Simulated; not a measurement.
Reference: GaN (F-43m), PBE with spin-orbit coupling, rigid bands (plane waves, PAW); axes and stresses refer to this cell.

```
CELL_PARAMETERS angstrom
      0.00000     2.24906     2.24906
      2.24906     0.00000     2.24906
      2.24906     2.24906     0.00000
ATOMIC_POSITIONS crystal
  Ga 0.00000 0.00000 0.00000
  N  0.25000 0.25000 0.25000
```

The Seebeck coefficient, p-type 1e19 cm⁻³ comes out as 437 μV/K and the hole conductivity mass comes out as 0.98 mₑ. The band gap comes out as 1.75 eV.

```tsv
Change	Seebeck coefficient, p-type 1e19 cm⁻³	hole conductivity mass	band gap
biaxial stress in (110) of -8 GPa (compression positive)	321 μV/K	0.59 mₑ	1.41 eV
hydrostatic pressure of -4 GPa (compression positive)	438 μV/K	1.00 mₑ	1.61 eV
uniaxial stress along [001] of 4 GPa (compression positive)	317 μV/K	[?]	1.70 eV
uniaxial stress along [110] of -4 GPa (compression positive)	[?]	0.89 mₑ	1.66 eV
uniaxial stress along [111] of -20 GPa (compression positive)	[?]	0.85 mₑ	1.23 eV
uniaxial stress along [111] of 4 GPa (compression positive)	381 μV/K	[?]	1.74 eV
```

Task: Complete the blanks.

Result: 
- uniaxial stress along [001] of 4 GPa (compression positive), hole conductivity mass: 0.75 mₑ
- uniaxial stress along [110] of -4 GPa (compression positive), Seebeck coefficient, p-type 1e19 cm⁻³: 394 μV/K
- uniaxial stress along [111] of -20 GPa (compression positive), Seebeck coefficient, p-type 1e19 cm⁻³: 389 μV/K
- uniaxial stress along [111] of 4 GPa (compression positive), hole conductivity mass: 0.78 mₑ

Masses are for dilute carriers at 300 K, harmonic means over directions unless an axis is named. Seebeck coefficients are for the stated density at 300 K, with one relaxation time for all states and whether or not that doping can be reached. Cells and atoms were relaxed with PBEsol, and stresses and pressures are the targets of that relaxation; PBE itself gives a pressure of about 6 GPa in the reference cell. The structure type is held under load, also where the real crystal would transform.

GaN (F-43m) is not the form stable at room temperature and pressure; it is a metastable, high-pressure, high- or low-temperature or hypothetical form.
